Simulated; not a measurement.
Start from CaSe in the rock salt structure (space group Fm-3m, No. 225; a = 5.958 Å). Axes: x, y, z lie along the cube axes.

Level of theory: Kohn–Sham DFT with the PBE functional, run with PAW and 420 eV plane waves, spin-orbit coupling left out.

Before the change:

The electron mass is 1.4 mₑ along k, 0.29 mₑ across (at X).

The change: tensile biaxial strain of 2.08 % in the plane normal to [111], as in epitaxy on a mismatched substrate; the out-of-plane cell vector and the atoms relax.

**Question.** What does the calculation give for the out-of-plane strain after the change?

**Answer.** The out-of-plane strain is -1.49 %.

**Question.** Estimate the effect on the electron mass.

**Answer.** The electron mass goes from 1.4 mₑ along k, 0.29 mₑ across (at X) to 1.4 mₑ along k, 0.30 mₑ across (at X).

The levels and masses belong to the bands next to the band gap. Masses are band curvatures over ±0.01 Å⁻¹ around the edge. Along k means along the line from Γ to the band edge. Whether these cells are dynamically stable was not tested.
